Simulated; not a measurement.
Data:

```
GaP
1.0
    3.99065     0.00000     0.00000
    0.00000     3.99065     0.00000
    1.99533    -1.99533     2.69481
Ga P
1 1
Direct
  0.00000   0.00000   0.00000
  0.75000   0.75000   0.50000
```

No spin polarisation.

All numbers come from Kohn–Sham DFT with the PBE functional, run with PAW and 420 eV plane waves, scalar-relativistic without spin-orbit coupling. k-mesh 10×10×10 (Γ-centred); smearing 0.05 eV (Fermi–Dirac).

Problem. Predict the band gap, pressure and gap character.

Solution. The band gap is 1.18 eV and the pressure (mean of the normal stresses, compression positive) is -20.4 kbar. The gap character is direct at Γ.

The cells carry an imposed strain or load. Whether these cells are dynamically stable was not tested. The cell was made from GaP in the zinc blende structure (space group F-43m, No. 216) by this change: biaxial strain +2.50 %, plane normal [001], relaxed out of plane.
